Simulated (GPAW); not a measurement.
## A self-consistent single point of a (001) slab of TiAl (cut from a parent of space group no. 123; 4 atoms in the cell) with GPAW

Method of the run: PBE, GPAW PAW datasets PBE (gpaw-data 1.0.1) (plane waves; GPAW 25.7.0).

Input:

```python
from ase import Atoms
from ase.units import GPa
from gpaw import GPAW

atoms = Atoms(['Ti', 'Ti', 'Al', 'Al'],
              cell=[[2.861062, 0.000000, 0.000000],
                    [0.000000, 2.861062, 0.000000],
                    [0.000000, 0.000000, 20.099600]],
              scaled_positions=[[0.500000, 0.500000, 0.348266],
                                [0.500000, 0.500000, 0.550578],
                                [0.000000, 0.000000, 0.449422],
                                [0.000000, 0.000000, 0.651734]],
              pbc=True)

calc = GPAW(mode={'name': 'pw', 'ecut': 850},
            xc='PBE',
            kpts={'size': (8, 8, 1), 'gamma': True},
            occupations={'name': 'fermi-dirac', 'width': 0.05},
            nbands=-8,
            convergence={'density': 1e-05},
            symmetry={'symmorphic': False, 'tolerance': 0.0005},
            maxiter=120,
            txt='-')

atoms.calc = calc

energy = atoms.get_potential_energy()
print('Energy (eV):', round(energy, 6))
forces = atoms.get_forces()
print('Forces (eV/Ang):')
print(forces.round(5))
stress = atoms.get_stress()
print('Stress (GPa, Voigt):', (stress / GPa).round(4))
```

Output (repeated stretches shortened):

```
Input parameters:
  convergence: {density: 1e-05}
  kpts: {gamma: True,
         size: (8, 8, 1)}
  maxiter: 120
  mode: {ecut: 850,
         name: pw}
  nbands: -8
  occupations: {name: fermi-dirac,
                width: 0.05}
  symmetry: {symmorphic: False,
             tolerance: 0.0005}
  xc: PBE

species:
  Ti:
    name: Titanium
    Z: 22.0
    valence: 12
    core: 10
    charge: 0.0
    file: Ti.PBE.gz

    # Using partial waves for Ti as LCAO basis

  Al:
    name: Aluminium
    Z: 13.0
    valence: 3
    core: 10
    charge: 0.0
    file: Al.PBE.gz

    # Using partial waves for Al as LCAO basis

Reference energy: -59654.875093  # eV

Spin-paired calculation

Convergence criteria:
 Maximum [total energy] change in last 3 cyles: 0.0005 eV / valence electron
 Maximum integral of absolute [dens]ity change: 1e-05 electrons / valence electron
 Maximum integral of absolute [eigenst]ate change: 4e-08 eV^2 / valence electron
 Maximum number of scf [iter]ations: 120

Symmetries present (total): 8
Symmetries with fractional translations: 0
64 k-points: 8 x 8 x 1 Monkhorst-Pack grid + [1/16,1/16,0.000000]
15 k-points in the irreducible part of the Brillouin zone
       k-points in crystal coordinates                weights
   0:     0.00000000    0.00000000    0.00000000          1/64
   1:     0.12500000    0.00000000    0.00000000          4/64
   2:     0.12500000    0.12500000    0.00000000          4/64
   [... 7 lines left out ...]
          ...
  14:     0.50000000    0.50000000    0.00000000          1/64

Wave functions: Plane wave expansion
  Cutoff energy: 850.000 eV
  Number of coefficients (min, max): 9224, 9332
  Pulay-stress correction: 0.000000 eV/Ang^3 (de/decut=0.000000)

Occupation numbers: Fermi-Dirac:
  width: 0.0500  # eV

Eigensolver

Densities:
  Coarse grid: 20*20*140 grid
  Fine grid: 40*40*280 grid
  Total Charge: 0.000000

Density mixing:
  Method: separate
  Backend: pulay
  Linear mixing parameter: 0.05
  old densities: 5
  Damping of long wavelength oscillations: 50

Hamiltonian:
  XC and Coulomb potentials evaluated on a 40*40*280 grid
  External potential:
    NoExternalPotential

XC parameters: PBE with 2 nearest neighbor stencil

Number of atoms: 4
Number of atomic orbitals: 34
Number of bands in calculation: 23
Number of valence electrons: 30
Bands to converge: occupied

Density initialized from atomic densities
  23 bands from LCAO basis set

Atomic positions and initial magnetic moments

Positions:
   0 Ti     1.430531    1.430531    7.000007    ( 0.0000,  0.0000,  0.0000)
   1 Ti     1.430531    1.430531   11.066398    ( 0.0000,  0.0000,  0.0000)
   2 Al     0.000000    0.000000    9.033202    ( 0.0000,  0.0000,  0.0000)
   3 Al     0.000000    0.000000   13.099593    ( 0.0000,  0.0000,  0.0000)

Unit cell:
           periodic     x           y           z      points  spacing
  1. axis:    yes    2.861062    0.000000    0.000000    20     0.1431
  2. axis:    yes    0.000000    2.861062    0.000000    20     0.1431
  3. axis:    yes    0.000000    0.000000   20.099600   140     0.1436

  Lengths:   2.861062   2.861062  20.099600
  Angles:   90.000000  90.000000  90.000000

Effective grid spacing dv^(1/3) = 0.1432

     iter     time        total  log10-change:
                         energy   eigst   dens
iter:   1 --:--:--   -21.903662
iter:   2 --:--:--   -21.814718   -0.60  -1.02
iter:   3 --:--:--   -21.062957   -1.20  -1.05
iter:   4 --:--:--   -20.643479   -1.57  -1.11
iter:   5 --:--:--   -20.402799   -1.26  -1.20
iter:   6 --:--:--   -20.361629   -1.25  -1.35
iter:   7 --:--:--   -20.331747   -1.56  -1.47
iter:   8 --:--:--   -20.348940   -2.03  -1.65
iter:   9 --:--:--   -20.318808   -2.21  -1.60
iter:  10 --:--:--   -20.318915   -3.17  -1.89
iter:  11 --:--:--   -20.305488c  -2.51  -1.85
iter:  12 --:--:--   -20.300260   -2.61  -2.16
iter:  13 --:--:--   -20.299966c  -3.47  -2.37
iter:  14 --:--:--   -20.298643c  -3.43  -2.44
iter:  15 --:--:--   -20.298550c  -3.95  -2.81
iter:  16 --:--:--   -20.298581c  -4.07  -2.95
iter:  17 --:--:--   -20.298495c  -4.34  -3.15
iter:  18 --:--:--   -20.298511c  -5.15  -3.21
   [... 5 lines left out ...]
iter:  24 --:--:--   -20.298535c  -6.36  -3.91
iter:  25 --:--:--   -20.298530c  -6.32  -3.95
iter:  26 --:--:--   -20.298533c  -6.74  -4.01
iter:  27 --:--:--   -20.298532c  -7.17  -4.14
iter:  28 --:--:--   -20.298533c  -6.90  -4.14
iter:  29 --:--:--   -20.298530c  -7.51c -4.35
iter:  30 --:--:--   -20.298528c  -7.50c -4.44
iter:  31 --:--:--   -20.298530c  -7.76c -4.60
iter:  32 --:--:--   -20.298531c  -8.23c -4.82
iter:  33 --:--:--   -20.298531c  -8.15c -4.83
iter:  34 --:--:--   -20.298532c  -8.77c -4.85
iter:  35 --:--:--   -20.298532c  -8.85c -5.05c

Converged after 35 iterations.

Dipole moment: (0.000000, 0.000000, 0.009560) |e|*Ang

Energy contributions relative to reference atoms: (reference = -59654.875093)

Kinetic:        +11.405763
Potential:       -8.884615
External:        +0.000000
XC:             -22.760123
Entropy (-ST):   -0.049277
Local:           -0.034919
SIC:             +0.000000
--------------------------
Free energy:    -20.323170
Extrapolated:   -20.298532

Showing only first 2 kpts
 Kpt  Band  Eigenvalues  Occupancy
  0    13      0.03568    2.00000
  0    14      0.24521    1.99994
  0    15      0.76641    1.02752
  0    16      1.19687    0.00039

  1    13      0.17902    1.99999
  1    14      0.27966    1.99989
  1    15      0.74023    1.28156
  1    16      1.18785    0.00046

Fermi level: 0.76916

No gap
No difference between direct/indirect transitions
Energy (eV): -20.298532

Forces in eV/Ang:
  0 Ti    0.00000    0.00000    0.47593
  1 Ti    0.00000    0.00000    0.42267
  2 Al    0.00000    0.00000   -0.44223
  3 Al    0.00000    0.00000   -0.45672

Stress tensor:
     0.018855     0.000000     0.000000
     0.000000     0.018855     0.000000
     0.000000     0.000000     0.012270
Stress (GPa, Voigt): [3.0209 3.0209 1.9659 0.     0.     0.    ]
```

The run converged in 35 iterations. GPAW prints stress with tension positive.

The starting cell comes from a database of computed structures (which also holds hypothetical and non-ambient phases and stackings), without a prior relaxation at this level. The slab is cut from that crystal, and its faces are unrelaxed. Its lattice was rescaled in the plane by a random factor within 2.5 % of one. Spin polarisation is off. The two faces of this cut differ, and no dipole correction was used.

Cost on one core of a shared machine: roughly 50 s.
